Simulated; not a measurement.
ZnCu2GeS4, point defects

Start from an 8-atom supercell of ZnCu2GeS4 (space group I-4, No. 82; a = 5.360 Å, c = 10.650 Å) at its relaxed geometry.

One neutral defect a cell, atoms relaxed at fixed cell.

Level of theory: PBE (PAW, no spin-orbit coupling).

```tsv
case	largest displacement of a host atom from its site in the perfect cell	pressure
perfect supercell	–	0.0 GPa
Zn on a Ge site (antisite), symmetric start	0.06 Å	-0.7 GPa
Cu interstitial (started 2.31 Å from the nearest host atom)	___	___
S on a Zn site (antisite)	0.35 Å	___
Zn vacancy	0.02 Å	___
```

Problem. Some entries are withheld; estimate them.

Solution. 
- Cu interstitial (started 2.31 Å from the nearest host atom), largest displacement of a host atom from its site in the perfect cell: 0.18 Å
- Cu interstitial (started 2.31 Å from the nearest host atom), pressure: 8.3 GPa
- S on a Zn site (antisite), pressure: 4.5 GPa
- Zn vacancy, pressure: -2.9 GPa

The magnetic state is the one reached from the starting moments; the real material's order can differ, and small cells can't hold many antiferromagnetic ones. In so small a cell the defect repeats every few ångströms: this is an ordered compound, not a dilute defect. A case with no gap was solved on a k-mesh chosen for an insulator, which is coarse for it. Defects with a symmetric start kept the site's symmetry and may sit on a saddle; the others started slightly shaken. Seeded moments were not kept for Cu interstitial (started 2.31 Å from the nearest host atom), S on a Zn site (antisite) and Zn vacancy. Spin-polarised in the final run: Zn on a Ge site (antisite), Cu interstitial (started 2.31 Å from the nearest host atom), S on a Zn site (antisite) and Zn vacancy; the other runs are not.
